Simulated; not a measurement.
```yaml
crystal:
  lattice:
    - [3.18693, 0.00000, 0.00000]
    - [0.00000, 3.18693, 0.00000]
    - [1.59347, 1.59347, 2.25350]
  atoms:
    - { symbol: Ga, position: [0.00000, 0.00000, 0.00000] }
    - { symbol: N, position: [0.25000, 0.75000, 0.50000] }
```

Space group of this cell: F-43m, zinc blende. The cell is taken as given; by r2SCAN its mean pressure is -1.2 GPa.

Computed with r2SCAN (plane waves, PAW).

The current runs along the normal of the first two printed vectors; no spin-orbit coupling. Scaled by the factor s: all lengths (ions clamped). Meshes 14×14×14 and 10×10 across the current in all rows.

| s | mean pressure (GPa) | slowest mid-gap decay constant κ (1/Å) |
|---|---|---|
| 0.98 | 12.1 | 0.180 |
| 1.00 | -1.2 | 0.154 |
| 1.02 | -11.2 | ? |

Question: Take the slope of the slowest mid-gap decay constant κ against ln s from the two given rows, extrapolate to s = 1.02, and say what the run there gives.

Answer: Slope = (0.180 − 0.154) / ln 0.98 = -1.29 1/Å. The line gives 0.154 + (-1.29) × ln 1.02 = 0.129 1/Å. The run gives 0.127 1/Å, so κ follows the line to about the rounding of the printed values.
